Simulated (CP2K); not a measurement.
Input and output of a self-consistent single point for Sr (P-1, 2 atoms in the cell) (CP2K).

Method of the run: CP2K with PBEsol, GPW, DZVP-MOLOPT-SR-GTH basis, GTH-PBE potentials (GTH_POTENTIALS).

The change in words: atoms moved at random. Reference geometry:
```
Sr
1.0
    4.25862     0.00000     0.00000
   -2.12931     3.68807     0.00000
    0.00000     0.00000     6.97482
Sr
2
Direct
  0.33333   0.66667   0.25000
  0.66667   0.33333   0.75000
```

Reference input (self-consistent single point, DFT PBEsol, GPW, DZVP-MOLOPT-SR-GTH basis, GTH-PBE potentials (GTH_POTENTIALS)): CUTOFF = 500 Ry; REL_CUTOFF = 40 Ry; SMEAR/METHOD = GAUSSIAN; SIGMA = 0.272 eV; KPOINTS/SCHEME = MONKHORST-PACK 12 12 7; GAMMA_CENTERED = T; XC_FUNCTIONAL = PBE:PBESOL; Sr/BASIS_SET = DZVP-MOLOPT-SR-GTH; Sr/POTENTIAL = GTH-PBE-q10; METHOD = GPW; EPS_DEFAULT = 1e-10; NGRIDS = 5. This run's input differs from it in these lines:

```diff
@@ -73,4 +73,4 @@
       SCALED
-      Sr       0.33333300     0.66666700     0.25000000
-      Sr       0.66666700     0.33333300     0.75000000
+      Sr       0.33088700     0.67560400     0.25213700
+      Sr       0.66911300     0.32439600     0.74786300
     &END COORD
```

Output (repeated stretches shortened):

```
 SCF WAVEFUNCTION OPTIMIZATION

  Step     Update method      Time    Convergence         Total energy    Change
     1 NoMix/Diag. 0.20E+00      -     1.44292933       -61.4688255232 -6.15E+01
     2 Broy./Diag. 0.20E+00      -     0.00167826       -61.3157103521  1.53E-01
     3 Broy./Diag. 0.20E+00      -     0.00674194       -61.3142383197  1.47E-03
     4 Broy./Diag. 0.20E+00      -     0.00066523       -61.3173162916 -3.08E-03
     5 Broy./Diag. 0.20E+00      -     0.00067855       -61.3168397122  4.77E-04
     6 Broy./Diag. 0.20E+00      -     0.00013567       -61.3163436634  4.96E-04
     7 Broy./Diag. 0.20E+00      -     0.00001074       -61.3158077024  5.36E-04
     8 Broy./Diag. 0.20E+00      -     0.00000708       -61.3158933703 -8.57E-05
     9 Broy./Diag. 0.20E+00      -     0.00000118       -61.3159402408 -4.69E-05
    10 Broy./Diag. 0.20E+00      -     0.00000078       -61.3159494113 -9.17E-06
    11 Broy./Diag. 0.20E+00      -     0.00000005       -61.3159502410 -8.30E-07
  *** SCF run converged in    11 steps ***

  Overlap energy of the core charge distribution:               0.00000000000000
  Self energy of the core charge distribution:               -117.53949657244924
  Core Hamiltonian energy:                                     25.61993582070190
  Hartree energy:                                              39.09448229921134
  Exchange-correlation energy:                                 -8.48765423493165
  Smearing free energy correction:                             -0.00321755328584
  Fermi energy:                                                 0.15360974031947

  Total energy:                                               -61.31595024097459
  Total energy (extrapolated to sigma->0):                    -61.31434146433168

   [... lines left out ...]

 STRESS| Analytical stress tensor [bar]
 STRESS|                        x                   y                   z
 STRESS|      x       -1.53674966960E+03   7.79193721622E+02  -3.10401817567E+01
 STRESS|      y        7.79193721622E+02   1.56978643723E+02   3.93651390402E+01
 STRESS|      z       -3.10401817567E+01   3.93651390402E+01  -1.03788206865E+03
 STRESS| 1/3 Trace                                            -8.05884364841E+02
```

The run converged in 11 iterations. Against the reference run the free energy stays essentially unchanged (within 1 meV/atom), the pressure stays at -0.08 GPa and the largest force goes from 0.001 to 0.053 eV/Å.

The starting cell comes from a database of computed structures (which also holds hypothetical and non-ambient phases and stackings), without a prior relaxation at this level. Its lattice was rescaled by a random factor within 2.5 % of one. For this run, on top of that: atoms moved at random. Values carry the incompleteness of an atom-centred basis. The potentials were made for another functional than the one used.
